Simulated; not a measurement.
**P: response to strain**

Start from P (space group Cmce, No. 64; a = 3.323 Å, b = 10.187 Å, c = 4.159 Å; layered, stacked along the Cartesian y axis; relaxed with 0.1 eV smearing). Axes: x, y, z lie along a, b, c of the conventional cell.

Strains are applied to the cell and any free atomic positions relax; under biaxial strain the out-of-plane vector relaxes too; under stress the whole cell relaxes.

The values are results of PBE-D3(BJ), PAW, 420 eV (no SOC), not measurements.

Notes on the quantities. pressure: mean of the normal stresses, compression positive.

```json
[
 {"variant": "base", "volume per atom": "17.60 Å³", "pressure": "0.0 GPa"},
 {"variant": "biaxial strain −2.56 %, plane normal [001], relaxed out of plane", "volume per atom": "17.16 Å³", "pressure": "2.1 GPa"},
 {"variant": "biaxial strain +1.00 %, plane normal [001], relaxed out of plane", "volume per atom": "17.75 Å³", "pressure": "-0.7 GPa"},
 {"variant": "biaxial strain +1.93 %, plane normal [001], relaxed out of plane", "volume per atom": "17.88 Å³", "pressure": "-1.3 GPa"},
 {"variant": "biaxial strain +2.30 %, plane normal [001], relaxed out of plane", "volume per atom": "17.94 Å³", "pressure": "-1.5 GPa"},
 {"variant": "isotropic strain −2.06 %", "volume per atom": "16.53 Å³", "pressure": "3.1 GPa"},
 {"variant": "isotropic strain −0.76 %", "volume per atom": "17.20 Å³", "pressure": "1.1 GPa"},
 {"variant": "uniaxial strain ε_zz = +1.69 %", "volume per atom": "17.90 Å³", "pressure": "___"},
 {"variant": "uniaxial stress, 5 GPa tension along x", "volume per atom": "___", "pressure": "–"},
 {"variant": "uniaxial stress, 1 GPa compression along z", "volume per atom": "17.08 Å³", "pressure": "–"}
]
```

Problem. Complete the table.

Solution. 
- uniaxial strain ε_zz = +1.69 %, pressure: -0.5 GPa
- uniaxial stress, 5 GPa tension along x, volume per atom: 17.11 Å³

Stability under load was not tested beyond the relaxation.
